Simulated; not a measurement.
Structure of molten Ti₁₀Al₁₂O₃₈ (periodic cell): The frame is taken from the liquid, at a set temperature of 3000 K (mean kinetic temperature of the stretch 3054 K), run with the CHGNet potential and a short-range wall. O atoms were pushed apart under 1.9 Å during the dynamics, to hinder bonds among them. The volume is set by the preparation, not predicted. It is a model cell: composition and starting density were chosen by hand, and all elements were melted together. The stretch lasted under a few ps.

```
CELL_PARAMETERS angstrom
      9.09797     0.00000     0.00000
      0.00000     9.09797     0.00000
      0.00000     0.00000     9.09797
ATOMIC_POSITIONS crystal
  Ti 0.11699 0.62137 0.58590
  Ti 0.35893 0.35523 0.23428
  Ti 0.85603 0.63830 0.31067
  Ti 0.82945 0.30463 0.09000
  Ti 0.13942 0.09933 0.00665
  Ti 0.25809 0.46540 0.89863
  Ti 0.15507 0.24782 0.63859
  Ti 0.42924 0.75930 0.63213
  Ti 0.57240 0.46358 0.50720
  Ti 0.44399 0.01634 0.17987
  Al 0.47071 0.67186 0.99931
  Al 0.77412 0.23103 0.67639
  Al 0.51031 0.07835 0.53683
  Al 0.06053 0.94825 0.41037
  Al 0.06721 0.81731 0.86812
  Al 0.26738 0.74656 0.21842
  Al 0.75253 0.03894 0.90280
  Al 0.82139 0.64894 0.01583
  Al 0.79083 0.85821 0.62617
  Al 0.47108 0.07636 0.83339
  Al 0.84039 0.16531 0.38434
  Al 0.61831 0.43625 0.83862
  O  0.45084 0.51195 0.24351
  O  0.47631 0.00439 0.38111
  O  0.63002 0.08501 0.73010
  O  0.55771 0.06482 0.99595
  O  0.64594 0.59309 0.92363
  O  0.42255 0.82840 0.11580
  O  0.67338 0.19894 0.47712
  O  0.21701 0.30599 0.44021
  O  0.45889 0.41552 0.95362
  O  0.19238 0.37699 0.08027
  O  0.63181 0.81700 0.51365
  O  0.37030 0.15242 0.65588
  O  0.97101 0.26755 0.25588
  O  0.99195 0.66044 0.92302
  O  0.10298 0.41620 0.74516
  O  0.27143 0.65160 0.95817
  O  0.94823 0.73978 0.63616
  O  0.44308 0.28697 0.43200
  O  0.15802 0.00061 0.58907
  O  0.31592 0.71837 0.41465
  O  0.85655 0.98523 0.41481
  O  0.27427 0.11562 0.19628
  O  0.85764 0.77180 0.16088
  O  0.21626 0.76153 0.67744
  O  0.94616 0.09538 0.99290
  O  0.45466 0.55652 0.65615
  O  0.06141 0.62993 0.36424
  O  0.15050 0.91973 0.24673
  O  0.27292 0.20265 0.86933
  O  0.81862 0.51397 0.15941
  O  0.70483 0.21429 0.20515
  O  0.47480 0.84000 0.83142
  O  0.68772 0.57429 0.39419
  O  0.83594 0.89226 0.81674
  O  0.19470 0.92562 0.94072
  O  0.76027 0.30021 0.87799
  O  0.68758 0.44609 0.65745
  O  0.94963 0.24604 0.57450
```

Level of theory: PBE, scalar-relativistic without spin-orbit coupling (plane waves to 420 eV, PAW). Sampling: the zone centre alone; Fermi-Dirac width 0.1 eV; no spin polarisation.

### Question
What static pressure (without the ions' kinetic part) does the frame have on this sampling and cutoff?

### Answer
-4.38 GPa

### Question
Give the DFT forces beside those of the CHGNet potential, and the mean absolute difference of the components.

### Answer

```tsv
atom	Fx	Fy	Fz	Fx CHGNet	Fy CHGNet	Fz CHGNet
Ti1	-1.44	0.74	-2.20	-1.86	1.48	-1.99
Ti2	-2.67	-2.59	2.35	-3.24	-2.70	1.45
Ti3	1.87	1.20	-0.32	1.78	1.59	-0.49
Ti4	2.04	-1.13	5.67	1.96	-1.30	5.45
Ti5	3.89	2.19	1.60	3.89	2.34	2.08
Ti6	-1.63	-4.33	2.66	-1.18	-3.99	2.67
Ti7	2.63	-2.72	-4.84	2.31	-2.85	-3.92
Ti8	0.23	-0.59	-0.97	0.71	-0.10	-0.97
Ti9	-3.19	-1.99	-4.00	-2.27	-1.00	-3.35
Ti10	0.49	1.69	3.60	0.10	1.57	3.23
Al11	-0.28	0.81	-1.93	-0.11	0.75	-1.94
Al12	-0.04	2.44	-2.87	-0.26	1.71	-2.19
Al13	0.75	4.63	1.01	0.57	3.63	1.34
Al14	0.95	0.78	2.36	0.43	0.46	2.17
Al15	-1.01	-1.16	-3.30	-1.17	-1.38	-3.13
Al16	-1.36	1.38	3.48	-1.07	1.46	3.19
Al17	-0.27	0.67	2.03	-0.21	0.73	1.45
Al18	1.34	0.37	-0.82	0.96	0.54	-0.80
Al19	0.18	-0.87	-1.65	-0.05	-0.53	-1.80
Al20	-6.23	-0.18	-2.01	-5.71	-0.36	-2.00
Al21	0.37	3.76	-1.75	0.50	4.10	-2.07
Al22	-1.43	-1.50	-0.66	-1.32	-1.99	-0.35
O23	0.24	2.46	-1.25	0.41	2.14	-1.03
O24	-1.09	-2.13	-6.17	-1.04	-1.88	-5.79
O25	3.50	0.39	-0.59	3.05	0.25	-0.71
O26	2.36	-0.09	1.75	2.15	0.35	2.03
O27	1.93	5.00	2.81	2.19	5.00	2.52
O28	0.08	-2.86	0.66	-0.10	-2.44	1.16
O29	1.26	0.59	3.46	0.98	0.98	3.66
O30	-2.20	0.71	2.91	-1.29	0.69	1.99
O31	-0.69	0.20	-1.18	-0.83	0.46	-1.12
O32	1.00	1.36	-0.98	1.25	1.24	-0.79
O33	-0.99	0.66	3.91	-0.88	0.36	4.19
O34	3.06	-1.79	0.37	2.09	-1.52	0.66
O35	-2.10	-0.93	-1.14	-2.33	-0.95	-1.17
O36	-1.60	-1.47	0.82	-1.42	-1.51	0.75
O37	1.88	2.44	0.00	1.60	2.19	-0.35
O38	1.55	0.25	1.45	1.35	-0.23	1.03
O39	0.79	-1.49	-1.88	1.32	-1.69	-1.90
O40	1.59	3.03	-2.01	1.01	2.29	-1.31
O41	-2.60	0.91	-2.02	-2.46	1.43	-2.09
O42	0.40	-0.21	1.10	0.10	-0.25	1.01
O43	2.73	-3.34	1.37	3.20	-3.46	1.44
O44	2.28	1.72	-2.69	2.16	1.74	-2.74
O45	-1.31	0.82	0.66	-1.15	0.76	1.01
O46	0.44	-1.02	1.39	0.74	-0.94	1.61
O47	-3.66	0.84	-0.97	-3.53	0.84	-0.72
O48	-1.03	1.43	0.28	-1.04	1.19	0.09
O49	-1.64	-0.05	1.14	-1.28	-0.19	1.30
O50	-0.16	-3.21	-0.59	-0.54	-3.12	-0.61
O51	-2.10	-0.92	2.19	-1.40	-0.92	1.10
O52	0.05	-2.90	-2.51	0.04	-3.16	-2.39
O53	0.17	0.27	-1.67	0.20	0.43	-1.98
O54	-0.14	-0.42	-2.38	-0.05	-0.61	-2.56
O55	0.07	-0.37	0.70	-0.31	-0.64	1.14
O56	-0.06	0.59	0.10	-0.31	0.59	0.18
O57	0.19	1.19	0.49	0.18	1.12	0.38
O58	0.14	-1.41	-0.44	0.00	-1.24	-0.59
O59	2.74	-2.71	2.42	2.89	-2.57	1.62
O60	-2.28	-1.15	1.05	-1.69	-0.89	0.93
```
(forces in eV/Å)
Mean absolute difference 0.276 eV/Å against an r.m.s. DFT component of 2.03 eV/Å.
